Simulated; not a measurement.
Cell and atoms of amorphous In9Ga9Zn9O36H2:

```yaml
crystal:
  lattice:
    - [9.41734, -0.10079, -0.02338]
    - [-0.10079, 9.30636, 0.13486]
    - [-0.02338, 0.13486, 9.18989]
  atoms:
    - { symbol: In, position: [0.17337, 0.54186, 0.20960] }
    - { symbol: In, position: [0.46039, 0.63712, 0.40699] }
    - { symbol: In, position: [0.73379, 0.46530, 0.57544] }
    - { symbol: In, position: [0.26596, 0.71651, 0.82685] }
    - { symbol: In, position: [0.11494, 0.03950, 0.59293] }
    - { symbol: In, position: [0.78369, 0.74890, 0.21853] }
    - { symbol: In, position: [0.01009, 0.22916, 0.02273] }
    - { symbol: In, position: [0.50874, 0.91264, 0.06772] }
    - { symbol: In, position: [0.48420, 0.99012, 0.43719] }
    - { symbol: Ga, position: [0.34040, 0.37165, 0.97016] }
    - { symbol: Ga, position: [0.07966, 0.36502, 0.72145] }
    - { symbol: Ga, position: [0.38549, 0.10172, 0.77456] }
    - { symbol: Ga, position: [0.81544, 0.84984, 0.51246] }
    - { symbol: Ga, position: [0.25567, 0.07418, 0.18935] }
    - { symbol: Ga, position: [0.34848, 0.38540, 0.57546] }
    - { symbol: Ga, position: [0.61728, 0.77135, 0.72740] }
    - { symbol: Ga, position: [0.89851, 0.60600, 0.89192] }
    - { symbol: Ga, position: [0.64989, 0.24622, 0.93163] }
    - { symbol: Zn, position: [0.08293, 0.63340, 0.54567] }
    - { symbol: Zn, position: [0.55413, 0.59222, 0.02646] }
    - { symbol: Zn, position: [0.12206, 0.84629, 0.33068] }
    - { symbol: Zn, position: [0.01916, 0.30796, 0.42018] }
    - { symbol: Zn, position: [0.78623, 0.14020, 0.31834] }
    - { symbol: Zn, position: [0.50733, 0.30730, 0.26368] }
    - { symbol: Zn, position: [0.06747, 0.87228, 0.03230] }
    - { symbol: Zn, position: [0.80464, 0.41659, 0.18784] }
    - { symbol: Zn, position: [0.82916, 0.12185, 0.69470] }
    - { symbol: O, position: [0.70003, 0.33486, 0.35694] }
    - { symbol: O, position: [0.23290, 0.67217, 0.38635] }
    - { symbol: O, position: [0.04512, 0.03927, 0.15411] }
    - { symbol: O, position: [0.75224, 0.62332, 0.75152] }
    - { symbol: O, position: [0.26682, 0.94867, 0.73836] }
    - { symbol: O, position: [0.75885, 0.66732, 0.43892] }
    - { symbol: O, position: [0.53304, 0.37678, 0.03348] }
    - { symbol: O, position: [0.28487, 0.90615, 0.07868] }
    - { symbol: O, position: [0.01391, 0.83465, 0.52753] }
    - { symbol: O, position: [0.74284, 0.92678, 0.68062] }
    - { symbol: O, position: [0.95950, 0.45387, 0.56978] }
    - { symbol: O, position: [0.29676, 0.55971, 0.01476] }
    - { symbol: O, position: [0.49006, 0.80154, 0.56556] }
    - { symbol: O, position: [0.54666, 0.71505, 0.20418] }
    - { symbol: O, position: [0.04294, 0.74855, 0.87038] }
    - { symbol: O, position: [0.51348, 0.49826, 0.58961] }
    - { symbol: O, position: [0.47966, 0.16449, 0.58973] }
    - { symbol: O, position: [0.23270, 0.25251, 0.08933] }
    - { symbol: O, position: [0.78684, 0.21379, 0.07877] }
    - { symbol: O, position: [0.24817, 0.00838, 0.39392] }
    - { symbol: O, position: [0.01844, 0.16633, 0.78848] }
    - { symbol: O, position: [0.77336, 0.57950, 0.05637] }
    - { symbol: O, position: [0.01115, 0.72523, 0.19652] }
    - { symbol: O, position: [0.70016, 0.27770, 0.73577] }
    - { symbol: O, position: [0.36266, 0.42447, 0.34847] }
    - { symbol: O, position: [0.00886, 0.38298, 0.22491] }
    - { symbol: O, position: [0.52925, 0.08460, 0.90860] }
    - { symbol: O, position: [0.92014, 0.12834, 0.49200] }
    - { symbol: O, position: [0.74122, 0.90003, 0.04219] }
    - { symbol: O, position: [0.71276, 0.94765, 0.35798] }
    - { symbol: O, position: [0.32577, 0.29377, 0.78915] }
    - { symbol: O, position: [0.49289, 0.74952, 0.88463] }
    - { symbol: O, position: [0.21991, 0.53628, 0.68090] }
    - { symbol: O, position: [0.18051, 0.27078, 0.55541] }
    - { symbol: O, position: [0.46922, 0.09682, 0.22833] }
    - { symbol: O, position: [0.00129, 0.43337, 0.89679] }
    - { symbol: H, position: [0.57213, 0.20422, 0.63208] }
    - { symbol: H, position: [0.77940, 0.99681, 0.06051] }
```

The numbers are results of PBE, scalar-relativistic without spin-orbit coupling (plane waves to 420 eV, PAW), not measurements. Neutral PBE cell, relaxed at the zone centre alone; sampling for pressure, energy and level spacing: a 2×2×2 Γ-centred mesh; Fermi-Dirac width 0.02 eV; no spin polarisation. The usual formal charges leave 2 electrons over, so the level spacing at the Fermi energy parts defect or band states and needn't be the band gap.

A CHGNet melt-quench gave the starting glass, which DFT then relaxed. O atoms were pushed apart under 1.9 Å during the dynamics, to hinder bonds among them. The hot cell started wider than the set density and was brought back towards it in steps. It is the lowest in DFT energy of 2 quenches. It is a model cell: composition and starting density were chosen by hand, and all elements were melted together. No dispersion term was used. Its density started from a set value of 5.83 and ended at 5.83 g/cm³. Cooling (nominally 350 K/ps over its main leg) ran many orders faster than in experiment, which tends to leave more defects and strain. Values belong to this one cell and scatter from quench to quench. The volume was held where the preparation left it and the shape relaxed.

Task: Give the pressure, the energy against reference phases and the spacing of the highest filled and lowest empty levels.

Result: 
```json
{
 "Pressure on a 2×2×2 Γ-centred mesh": "1.98 GPa",
 "Largest force and stress component on that mesh (the relaxation ran on the zone centre alone)": "0.17 eV/Å and 2.3 GPa",
 "Energy relative to spinel ZnGa2O4 + bixbyite In2O3 + wurtzite ZnO + H2 gas (lowest mix at this level among the phases computed, not always the ambient ones)": "0.147 eV/atom",
 "Level spacing at the Fermi energy on a 2×2×2 Γ-centred mesh (PBE)": "no gap: by band count, the highest filled and lowest empty bands overlap by 0.92 eV across the mesh"
}
```

Task: At PBE and the zone centre, how localised are the states just below and above the Fermi level (participation number: the atoms over which a state spreads)?

Result: The highest filled state is spread over 58.2 atoms' worth, largest on In4, with weights by element (charge in smoothed Voronoi cells) O 0.50, In 0.21, Zn 0.14. The lowest empty state is spread over 15.7 atoms' worth, largest on In4, with weights by element (charge in smoothed Voronoi cells) O 0.55, In 0.31, Ga 0.07.

The spare electrons fill defect levels or the bottom of the conduction band, and the levels at the Fermi energy are partly filled.

Neighbours within In-In 3.12 Å, In-Ga 2.90 Å, In-Zn 2.90 Å, In-O 2.60 Å, In-H 2.08 Å, Ga-Ga 2.68 Å, Ga-Zn 2.68 Å, Ga-O 2.28 Å, Ga-H 1.84 Å, Zn-Zn 2.68 Å, Zn-O 2.60 Å, Zn-H 1.84 Å, O-O 1.58 Å, O-H 1.16 Å, H-H 0.90 Å count as bonded. Two cations that share two anions don't count as bonded, nor two that share one unless they lie closer than In-In 3.04 Å, In-Ga 2.82 Å, In-Zn 2.82 Å, Ga-Ga 2.61 Å, Ga-Zn 2.61 Å, Zn-Zn 2.61 Å.
